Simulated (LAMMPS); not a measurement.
Consider a symmetric tilt boundary about [001] in BN (zinc blende), boundary plane (210) of one grain on (2-10) of the other (0 K).

Model: classical force field (static), pair style extep, file BN.extep (LAMMPS).

| Item | Result |
|---|---|
| boundary energy (lowest found) | 8.17 J/m² |
| excess volume | 0.35 Å |
| Σ | 5 |
| rotation about the axis | 53.13 ° |
| disorientation (full cubic symmetry) | 36.87 ° |
| largest excess energy of an atom | 1.5 eV |
| lattice constant at 0 K | 3.557 Å |
| cost | roughly 11 core-minutes |

Potential: file BN.extep of the LAMMPS distribution; its header cites Los et al. Phys. Rev. B 96, 184108 (2017).

Caution: this potential was made for hexagonal BN, so its use on a boundary in zinc-blende BN is an extrapolation, and the boundary energy is the model's value, not a reliable one for the real material. Also, in zinc blende a boundary also has a polarity, which the axes of the two grains fix.
